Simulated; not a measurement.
Given:

```
CELL_PARAMETERS angstrom
      4.91497     0.00000     0.00000
     -2.45748     4.25649     0.00000
      0.00000     0.00000     5.43130
ATOMIC_POSITIONS crystal
  Si 0.46891 0.00000 0.00000
  Si 0.00000 0.46891 0.33333
  Si 0.53109 0.53109 0.66667
  O  0.58661 0.85583 0.78489
  O  0.14417 0.73078 0.11822
  O  0.26922 0.41339 0.45156
  O  0.73078 0.14417 0.21511
  O  0.41339 0.26922 0.88178
  O  0.85583 0.58661 0.54844
```

Space group of this cell: P3_121. The cell is taken as given.

Calculation: r2SCAN (plane waves, PAW).

The current runs along the normal of the first two printed vectors; no spin-orbit coupling. Scaled by the factor s: both lengths across the current (ions clamped). Meshes 12×12×6 and 12×12 across the current in all rows.

```
s     mean pressure (GPa)  slowest mid-gap decay constant κ (1/Å)
----  -------------------  --------------------------------------
0.98                  8.7                                   0.526
1.00                  0.0                                   0.515
1.02                 -7.3                                       ?
```

Question: Take the slope of the slowest mid-gap decay constant κ against ln s from the two given rows, extrapolate to s = 1.02, and say what the run there gives.

Answer: Slope = (0.526 − 0.515) / ln 0.98 = -0.544 1/Å. The line gives 0.515 + (-0.544) × ln 1.02 = 0.504 1/Å. The run gives 0.503 1/Å, which agrees with the line within the rounding of the given values.
